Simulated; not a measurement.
Base system: V$_{2}$O$_{3}$ in the corundum structure (space group R-3c, No. 167; a = 4.775 Å, c = 14.234 Å (hexagonal axes); ferromagnetic).

Computed with Kohn–Sham DFT with the PBEsol functional, run with PAW and 420 eV plane waves, spin-orbit coupling left out, earlier PAW set.

Base values:

- Band gap = zero
- Density = 5.31 g/cm³
- Largest site moment = 0.80 μB

One thing is altered: cell and atoms relaxed at a pressure of 30 GPa.

Task: How does this affect the band gap, density and largest site moment?

Result: The band gap stays zero; the density increases by 0.56 g/cm³, from 5.31 g/cm³ to 5.87 g/cm³; the largest site moment falls by 0.154 μB (0.80 μB → 0.64 μB).

The magnetic state is the one reached from the starting moments; the real material's order can differ, and small cells can't hold many antiferromagnetic ones. Load acts through the strain it causes; cell and atoms are relaxed under it. Stability against distortions was not tested. No other phases were tried under pressure. No Hubbard U is applied, and correlation can decide whether such a compound is a metal. The base started in P-1 and relaxed to R-3c at this level.
